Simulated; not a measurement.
## Pulling apart fcc Ca on a (100) plane

A periodic column of 5 atoms of fcc Ca on a (100) plane, 13.8 Å high with a cross-section of 15.29 Å², is opened rigidly by δ between two planes (Ca and Ca) that lie 2.77 Å apart in the crystal; no atom relaxes. E is the energy per area over the closed crystal. It reaches 0.88 J/m² at δ = 3.5 Å and 0.929 J/m² at 7 Å, which is taken as W, the work of separation into unrelaxed faces. Rose's binding relation, made for metals, has E = W·[1 - (1 + t)·exp(-t)] with t = δ/λ, so each row gives a t, and t should be a line through zero in δ. At large t a small error in W moves t much: 1 % in W is about 0.05 at t = 3. Level of theory: PBE (plane waves to 420 eV, PAW). All rows share a 11×11×3 k mesh and Fermi-Dirac smearing of 0.1 eV (energies taken to zero smearing), without spin polarisation or spin-orbit coupling.

```
δ (Å)     t  E (J/m²)
-----  ----  --------
0.30   0.32     0.038
0.45   0.48     0.078
0.60   0.64     0.126
0.80   0.87     0.200
1.00   1.10     0.278
1.70      ?         ?
```

Task: Using a straight line, estimate the missing t at δ = 1.70 from the other rows, showing the fit.

Result: With u = δ - 0.63, the rows have u = -0.33000, -0.18000, -0.03000, 0.17000, 0.37000. Means: u 0, t 0.682. About the means, the sum of products is 0.34370 and the sum of squares of u is 0.30800; the slope is their ratio. Least squares gives t = 0.682 + 1.116·u. Residuals (row less fit): 0.006, -0.001, -0.009, -0.002, 0.005; standard error 0.007 (degrees of freedom: 3). The slope gives λ = 0.90 Å, and the line's value at δ = 0 is -0.02, where the relation has zero. The relation's largest opening stress is W/(e·λ) = 0.929/(2.718 × 0.90) × 10 = 4 GPa; the steepest step between computed openings has 4 GPa. At the withheld row, u = 1.07000, so t = 0.682 + 1.116 × 1.07000 = 1.876. The calculation gives 1.95, 0.074 above the prediction (4.5 % of the range of t in the table). The row lies outside the fitted rows, so this is an extrapolation.

 Openings of 0.15, 1.3, 2.2 and 2.8 Å were run too and aren't shown. Only series are tabulated where E rises all the way to W of 0.6 J/m² or more and the shown t lie near a line through zero, so the table doesn't show how often the relation holds.

In energy, the predicted t means E = 0.929 × [1 - (1 + 1.88)·exp(-1.88)] = 0.52 J/m², against 0.54 J/m² from the run.

Each row is one calculation, so residuals can be the form's limits or numerical noise.
